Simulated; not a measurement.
## Worked sum: formation energy of InAs (Imm2) from the elements

This concerns the formation energy of InAs (Imm2) from the elements. Reaction: As (R-3m) + In (I4/mmm) → InAs (Imm2). The sign is products less reactants. The value is per atom of the solid.

InAs (Imm2), 4 atoms in the cell, strained: lattice held at the given values. Conventional cell: a = 4.062 Å, b = 4.517 Å, c = 5.745 Å, α = β = γ = 90.00°.

The program with PAW potentials; structures come from PBE+D3(BJ) relaxations, nuclei static, no net charge. The program runs with its PAW set soft_1. Other levels take these structures. The lattices are those relaxed with PBE+D3(BJ) or held as stated, so at other levels the solids can be strained. A dispersion term (D3(BJ), or D4 for r2SCAN) was computed beside these levels and is taken off wherever the name lacks it. Space groups of crystals are read within 0.01 Å. The runs are scalar-relativistic, without spin-orbit coupling.

Total energies of the cells in eV, at zero smearing width. They compare only within one column; the weights balance every element.

```json
[
 {"cell": "InAs (Imm2)", "atoms": "4", "weight": "+1", "r2SCAN": "-20954.20167"},
 {"cell": "As (R-3m)", "atoms": "2", "weight": "−1", "r2SCAN": "-9729.11627"},
 {"cell": "In (I4/mmm)", "atoms": "1", "weight": "−2", "r2SCAN": "-5611.87900"}
]
```

r2SCAN: (-20954.20167) − (-9729.11627) − 2 × (-5611.87900) = -1.327 eV; dividing by 4 atoms gives -0.33 eV/atom.

What follows from the r2SCAN value: A formula unit of InAs has 2 atoms, so it forms with -0.3318 × 2 = -0.664 eV, or -64.1 kJ/mol at 96.485 kJ/mol per eV.
